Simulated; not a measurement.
Given:

```xyz
4
Lattice="3.3638 0.0000 0.0000 -1.6819 2.9131 0.0000 0.0000 0.0000 5.4778" Properties=species:S:1:pos:R:3 pbc="T T T"
Ga     1.6819     0.9710     0.0068
Ga     0.0000     1.9421     2.7458
N      1.6819     0.9710     3.4179
N      0.0000     1.9421     0.6790
```

No spin polarisation.

Level of theory: r2SCAN (PAW, scalar-relativistic without spin-orbit coupling), earlier PAW set. k-mesh 12×12×7 (Γ-centred); smearing 0.05 eV (Fermi–Dirac).

Problem. Predict the valence-band top at Γ and electron mass.

Solution. 
* **Valence-band top at Γ (three highest levels, from the VBM)**: 0.00, 0.00, -0.01 eV
* **Electron mass (principal values)**: 0.098, 0.11, 0.11 mₑ (at Γ)

The levels and masses belong to the bands next to the band gap. The cells carry an imposed strain or load. Effective masses come from finite differences of ±0.01 Å⁻¹. Whether these cells are dynamically stable was not tested. The cell was made from GaN in the wurtzite structure (space group P6_3mc, No. 186) by this change: isotropic strain +5.67 %.
